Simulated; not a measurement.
**Defect calculation: B vacancy + Si on the B site in zinc-blende BAs**

Level of theory: PBE, PAW (plane waves to 420 eV). Cell: 64 sites, 2×2×2; final energies on a 2×2×2 shifted mesh. Sites at the start: the B site; B 3.40 Å away. Charged cells carry a point-charge image correction with potential alignment at far atoms. Dielectric constants: PBE linear response of the host. Host gap at this level: 1.20 eV. A cell of this size leaves errors of a few tenths of an eV. The semilocal functional narrows the gap, so deep levels can fall outside it. Spin–orbit coupling is left out. Each state is the lowest found from its start.

| charge | moment (μB) | largest move off a lattice site (Å) | image correction with alignment (eV) | above the lowest spin state (eV) |
|---|---|---|---|---|
| 0 | 0.0 | 0.38 | 0.00 | 0.00 |
| 0 | not spin-polarised | 0.38 | 0.00 | 0.00 |
| −1 | 1.0 | 0.37 | 0.20 | 0.00 |
| −2 | not spin-polarised | 0.37 | 0.70 | 0.00 |

Starting moments that weren't kept: charge 0 began with 2 μB and ended with 0.0.

Transition levels above the valence-band maximum: ε(0/−1) = 0.50 eV; ε(−1/−2) = 0.95 eV. On the lower envelope of the bound states, inside the gap: (0/−1) at 0.50 eV; (−1/−2) at 0.95 eV.

Flagged in the runs: a doubtful potential alignment, a strain field that reaches the edge of the cell.

All states together cost roughly 100 core-minutes.
